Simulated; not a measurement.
Amorphous Si30N45Nb3, 78 atoms at 3.27 g/cm³, one PBE-relaxed geometry, zone centre. Methods: PBE, scalar-relativistic without spin-orbit coupling; r2SCAN, scalar-relativistic without spin-orbit coupling; HSE06, scalar-relativistic without spin-orbit coupling. Plane waves to 420 eV (r2SCAN 500 eV); exact exchange is cut at the cell's faces. All three runs are spin-polarised and end with local moments that cancel: the net moment is zero, the absolute magnetisation about 2.3 μB per cell at PBE. Other spin arrangements are not compared here. The level spacing at the Fermi energy can part levels of unlike spin. At PBE the levels at both edges of the gap are localised (band-tail or defect states), and the nearest spread-out levels lie 2.5 eV apart at the zone centre.

The cell was made by melting and quenching with the CHGNet potential and then relaxed with DFT. N atoms were pushed apart under 1.9 Å during the dynamics, to hinder bonds among them. The hot cell started wider than the set density and was brought back towards it in steps. It is the lowest in DFT energy of 2 quenches. It is a model cell: composition and starting density were chosen by hand, and all elements were melted together. No dispersion term was used. Its density started from a set value of 3.27 and ended at 3.27 g/cm³. The quench (nominally 450 K/ps over its main leg) was far faster than any real one, so the model tends to hold more defects than a real film. One small periodic cell is one sample of the glass; other quenches scatter about these values. The volume was held where the preparation left it and the shape relaxed, at a PBE pressure of -0.7 GPa (tension). Stress components on the final sampling reach 0.7 GPa. On a 2×2×2 Γ-centred mesh force components of up to 0.14 eV/Å stay, since the relaxation ran on the zone centre alone.

The relaxation ran on the zone centre alone. At PBE the level spacing at the Fermi energy is 0.62 eV on a 2×2×2 Γ-centred mesh, and the spacing at the zone centre alone 0.69 eV.

**Question.** What zone-centre spacing does r2SCAN give, roughly?

**Answer.** 0.82 eV (+0.13 eV against PBE).

**Question.** What zone-centre spacing does HSE06 give, roughly?

**Answer.** 1.48 eV (+0.79 eV against PBE).

The highest filled and the lowest empty state spread over these numbers of atoms (participation numbers): PBE: 7.6 and 3.5; r2SCAN: 6.8 and 3.1; HSE06: 6.6 and 3.2.
